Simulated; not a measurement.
A structure of Ru-slab on ZrN(111), Zr-ended-slab (a run towards one local minimum of the spacing) (layers strained to one cell) off equilibrium:

```
CELL_PARAMETERS angstrom
      5.55964     0.00000     0.00000
     -2.77982     4.81479     0.00000
      0.00000     0.00000    35.07100
ATOMIC_POSITIONS crystal
  Zr 0.33333 0.33333 0.25662
  Zr 0.66667 0.00000 0.25662
  Zr 0.00000 0.66667 0.25662
  N  0.33333 0.00000 0.29432
  N  0.66667 0.66667 0.29432
  N  0.00000 0.33333 0.29432
  Zr 0.00000 0.00000 0.33202
  Zr 0.33333 0.66667 0.33202
  Zr 0.66667 0.33333 0.33202
  N  0.33333 0.33333 0.36972
  N  0.66667 0.00000 0.36972
  N  0.00000 0.66667 0.36972
  Zr 0.33333 0.00000 0.40742
  Zr 0.66667 0.66667 0.40742
  Zr 0.00000 0.33333 0.40742
  N  0.00000 0.00000 0.44512
  N  0.33333 0.66667 0.44512
  N  0.66667 0.33333 0.44512
  Zr 0.33333 0.33333 0.48281
  Zr 0.66667 0.00000 0.48281
  Zr 0.00000 0.66667 0.48281
  Ru 0.16667 0.33333 0.56076
  Ru 0.16667 0.83333 0.56076
  Ru 0.66667 0.33333 0.56076
  Ru 0.66667 0.83333 0.56076
  Ru 0.33333 0.16667 0.62163
  Ru 0.33333 0.66667 0.62163
  Ru 0.83333 0.16667 0.62163
  Ru 0.83333 0.66667 0.62163
  Ru 0.16667 0.33333 0.68251
  Ru 0.16667 0.83333 0.68251
  Ru 0.66667 0.33333 0.68251
  Ru 0.66667 0.83333 0.68251
  Ru 0.33333 0.16667 0.74339
  Ru 0.33333 0.66667 0.74339
  Ru 0.83333 0.16667 0.74339
  Ru 0.83333 0.66667 0.74339
```

The numbers are results of PBE+D3(BJ) (plane waves to 420 eV, PAW), not measurements. Spin–orbit coupling is left out; the runs are not spin-polarised. Its k-point mesh 7×7×1, Fermi–Dirac width 0.05 eV. A dipole correction is on.

Problem. What forces act on the atoms (eV/Å, in the order given)?

Solution. 
```json
[
 {"atom": "Zr1", "Fx": "0.000", "Fy": "0.001", "Fz": "0.782"},
 {"atom": "Zr2", "Fx": "-0.001", "Fy": "-0.001", "Fz": "0.782"},
 {"atom": "Zr3", "Fx": "0.001", "Fy": "-0.001", "Fz": "0.782"},
 {"atom": "N4", "Fx": "0.004", "Fy": "0.003", "Fz": "-0.121"},
 {"atom": "N5", "Fx": "0.000", "Fy": "-0.005", "Fz": "-0.121"},
 {"atom": "N6", "Fx": "-0.005", "Fy": "0.002", "Fz": "-0.121"},
 {"atom": "Zr7", "Fx": "0.000", "Fy": "0.000", "Fz": "-1.111"},
 {"atom": "Zr8", "Fx": "0.000", "Fy": "0.000", "Fz": "-1.114"},
 {"atom": "Zr9", "Fx": "0.000", "Fy": "0.000", "Fz": "-1.098"},
 {"atom": "N10", "Fx": "0.005", "Fy": "0.003", "Fz": "-0.033"},
 {"atom": "N11", "Fx": "-0.005", "Fy": "0.003", "Fz": "-0.033"},
 {"atom": "N12", "Fx": "0.000", "Fy": "-0.006", "Fz": "-0.033"},
 {"atom": "Zr13", "Fx": "0.020", "Fy": "0.054", "Fz": "1.094"},
 {"atom": "Zr14", "Fx": "0.037", "Fy": "-0.044", "Fz": "1.094"},
 {"atom": "Zr15", "Fx": "-0.056", "Fy": "-0.010", "Fz": "1.094"},
 {"atom": "N16", "Fx": "0.000", "Fy": "0.000", "Fz": "0.198"},
 {"atom": "N17", "Fx": "0.000", "Fy": "0.000", "Fz": "0.203"},
 {"atom": "N18", "Fx": "0.000", "Fy": "0.000", "Fz": "0.039"},
 {"atom": "Zr19", "Fx": "0.575", "Fy": "-0.051", "Fz": "0.886"},
 {"atom": "Zr20", "Fx": "-0.244", "Fy": "0.523", "Fz": "0.886"},
 {"atom": "Zr21", "Fx": "-0.331", "Fy": "-0.473", "Fz": "0.886"},
 {"atom": "Ru22", "Fx": "-0.415", "Fy": "0.156", "Fz": "-0.523"},
 {"atom": "Ru23", "Fx": "0.343", "Fy": "0.281", "Fz": "-0.523"},
 {"atom": "Ru24", "Fx": "0.000", "Fy": "0.000", "Fz": "-0.660"},
 {"atom": "Ru25", "Fx": "0.072", "Fy": "-0.438", "Fz": "-0.523"},
 {"atom": "Ru26", "Fx": "-0.045", "Fy": "-0.026", "Fz": "-0.018"},
 {"atom": "Ru27", "Fx": "0.000", "Fy": "0.000", "Fz": "-0.162"},
 {"atom": "Ru28", "Fx": "0.045", "Fy": "-0.026", "Fz": "-0.018"},
 {"atom": "Ru29", "Fx": "0.000", "Fy": "0.052", "Fz": "-0.018"},
 {"atom": "Ru30", "Fx": "0.005", "Fy": "-0.027", "Fz": "0.439"},
 {"atom": "Ru31", "Fx": "-0.026", "Fy": "0.009", "Fz": "0.439"},
 {"atom": "Ru32", "Fx": "0.000", "Fy": "0.000", "Fz": "0.338"},
 {"atom": "Ru33", "Fx": "0.021", "Fy": "0.018", "Fz": "0.439"},
 {"atom": "Ru34", "Fx": "-0.009", "Fy": "-0.019", "Fz": "-1.034"},
 {"atom": "Ru35", "Fx": "0.000", "Fy": "0.000", "Fz": "-1.055"},
 {"atom": "Ru36", "Fx": "0.021", "Fy": "0.002", "Fz": "-1.034"},
 {"atom": "Ru37", "Fx": "-0.012", "Fy": "0.017", "Fz": "-1.034"}
]
```
